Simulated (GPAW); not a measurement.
Band structure of AlTlF₄ (P4/mmm, 6 atoms in the cell).

```
AlTlF4
1.0
    3.63601     0.00000     0.00000
    0.00000     3.63601     0.00000
    0.00000     0.00000     6.30565
Al Tl F
1 1 4
Cartesian
  0.00000   0.00000   0.00000
  1.81801   1.81801   3.15282
  0.00000   0.00000   4.53118
  0.00000   0.00000   1.77447
  1.81801   0.00000   0.00000
  0.00000   1.81801   0.00000
```

Computed with LDA (Perdew-Wang 92), GPAW PAW datasets LDA (gpaw-data 1.0.1) (plane waves; GPAW).

Settings: mode = pw; ecut = 950 eV; xc = LDA; kpts = 9 9 5; mesh shift (steps) = 0 0 0; occupations.name = fermi-dirac; occupations.width = 0 eV; nbands = -4; convergence.forces = 0.001 eV/Å; convergence.bands = -2; symmetry.symmorphic = false; symmetry.tolerance = 0.0005; maxiter = 150; bandpath_npoints = 40.

The starting cell comes from a database of computed structures (which also holds hypothetical and non-ambient phases and stackings), without a prior relaxation at this level. Spin-orbit coupling is off.

Task: Predict the gap along the standard path and the places of the band edges.

Result: The gap along the path is 4.03 eV, from R to X; the smallest direct gap on it is 4.15 eV. Another conduction valley lies within 0.1 eV, so the order of the valleys is not sure.

Levels in eV from the top of the valence band on the SCF mesh, bands 19 to 26:
```tsv
point	19	20	21	22	23	24	25	26
Γ	-1.98	-1.97	-1.91	-1.91	5.22	8.05	9.82	9.82
X	-1.98	-1.69	-1.36	-0.05	4.10	6.70	10.09	10.60
M	-1.46	-1.22	-1.22	-0.84	5.37	5.37	6.33	11.83
Z	-2.28	-1.61	-1.61	-1.04	4.16	9.41	9.80	9.80
R	-2.23	-2.04	-1.65	0.07	4.33	6.49	10.04	10.21
A	-1.60	-1.60	-1.46	-0.94	5.38	5.38	6.71	11.72
```
